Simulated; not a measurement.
## MgSe under a change: biaxial strain −0.42 %, plane normal [111], relaxed out of plane

Take MgSe in the rock salt structure (space group Fm-3m, No. 225; a = 5.508 Å) as the base. Axes: x, y, z lie along the cube axes.

Now apply this change: compressive biaxial strain of 0.42 % in the plane normal to [111], as in epitaxy on a mismatched substrate; the out-of-plane cell vector and the atoms relax.

The values are results of Kohn–Sham DFT with the PBE functional, run with PAW and 420 eV plane waves, scalar-relativistic without spin-orbit coupling, not measurements. Γ-centred 10×10×10 mesh, Fermi–Dirac width 0.05 eV.

```csv
quantity,base,changed,shift
volume per atom,20.89 Å³,20.76 Å³,-0.13 Å³
space group,Fm-3m (No. 225),R-3m (No. 166),–
shortest interatomic distance,5.204 bohr,5.194 bohr,-0.010 bohr
energy relative to the base (free energy F),0 meV/atom,+0.3 meV/atom,+0.3 meV/atom
"pressure (mean of the normal stresses, compression positive)",0.01 GPa,0.38 GPa,+0.37 GPa
band gap,1.77 eV,1.76 eV,-0.01 eV
gap character,–,"indirect, Γ → F",–
smallest direct gap,2.40 eV,2.42 eV,+0.02 eV
electron mass,"0.48 mₑ along k, 0.24 mₑ across (at X)","0.48 mₑ along k, 0.24 mₑ across (at X)",–
"valence-band top at Γ (three highest levels, from the VBM)","0.00, 0.00, 0.00 eV","0.00, 0.00, -0.06 eV",–
"valley order (the lowest conduction-band minima on the path, energy above the VBM, named in the base's zone)",X along ⟨100⟩ 1.77 eV; Γ 2.40 eV,X along [010] 1.76 eV; Γ 2.42 eV,–
out-of-plane strain,–,+0.24 %,–
mean in-plane stress (compression positive),–,+0.6 GPa,–
```

Final structure (turned so that z lies along the plane normal):

```
CELL_PARAMETERS angstrom
      3.87842     0.00000     0.00000
      1.93921     3.35881     0.00000
      1.93921    -1.11960     3.18766
ATOMIC_POSITIONS crystal
  Mg 0.00000 0.00000 0.00000
  Se 0.00000 0.50000 0.50000
```

Cost of the whole job for the changed cell (relaxation, final SCF and bands): very roughly 26 core-seconds.

Masses are band curvatures over ±0.01 Å⁻¹ around the edge. Along k means along the line from Γ to the band edge. Whether these cells are dynamically stable was not tested. Labels are those of the standard path for the cell's own space group.
